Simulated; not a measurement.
Start from TaN (space group P-6m2, No. 187; a = 2.950 Å, c = 2.898 Å).

Calculations: unnamed code, PBE, PAW, cutoff 420 eV, spin-orbit coupling left out, earlier PAW set.

Base values:

| Quantity | Result |
|---|---|
| c/a ratio | 0.982 |
| Density | 14.82 g/cm³ |

It is then changed as follows: a hydrostatic pressure of 45 GPa.

Estimate the effect on the c/a ratio.

The c/a ratio rises by 0.007, from 0.982 to 0.989.

What does the calculation give for the density after the change?

The density goes up by 1.663 g/cm³ to 16.49 g/cm³.

A case with no gap was solved on a k-mesh chosen for an insulator, which is coarse for it. Load acts through the strain it causes; cell and atoms are relaxed under it. Stability against distortions was not tested. Competing high-pressure phases were not computed. The final runs are not spin-polarised. This is not the structure that TaN has at room temperature and ambient pressure.
